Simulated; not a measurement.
Take ZnSiP2 in the chalcopyrite structure (space group I-42d, No. 122; a = 5.353 Å, c = 10.446 Å) as the base. Axes: x, y, z lie along a, b, c of the conventional cell.

One thing is altered: biaxial strain +3.25 %, plane normal [001], relaxed out of plane (Cartesian); in-plane vectors clamped, the third vector and the atoms free.

Levels (PAW, earlier PAW set): PBEsol (420 eV, scalar-relativistic without spin-orbit coupling); r2SCAN (500 eV, scalar-relativistic without spin-orbit coupling); HSE06 (420 eV, no SOC); PBEsol+SOC (420 eV, noncollinear with spin-orbit coupling).

One geometry, relaxed with PBEsol, under each level:

The valence-band top lists the three highest levels at Γ (Kramers pairs under SOC), from the VBM.

| level | band gap | lowest conduction level above the VBM at special points | valence-band top at Γ | hole mass | pressure |
|---|---|---|---|---|---|
| PBEsol | 0.83 eV | Γ 0.83 eV; M 1.41 eV; S₀ 1.52 eV; S 1.52 eV | 0.00, -0.39, -0.39 eV | 0.16 mₑ out of plane, 0.37 mₑ in plane (at Γ) | -27.2 kbar |
| r2SCAN | 1.17 eV | Γ 1.17 eV; M 1.77 eV; S₀ 1.87 eV; S 1.87 eV | – | – | -18.9 kbar |
| HSE06 | [?] | [?] | – | – | – |
| PBEsol+SOC | 0.83 eV | Γ 0.83 eV; M 1.40 eV; S₀ 1.52 eV; S 1.52 eV | 0.00, -0.37, -0.42 eV | 0.16 mₑ out of plane, 0.36 mₑ in plane (at Γ) | -27.2 kbar |

Question: Give the withheld HSE06 results.

Answer: 
- HSE06, band gap: 1.60 eV
- HSE06, lowest conduction level above the VBM at special points: Γ 1.60 eV; M 2.19 eV; S₀ 2.34 eV

Single points use the geometry relaxed with PBEsol. Their cutoffs differ, which shifts pressures a little. The spin-orbit shifts are approximate. Masses are band curvatures over ±0.01 Å⁻¹ around the edge. Whether these cells are dynamically stable was not tested.
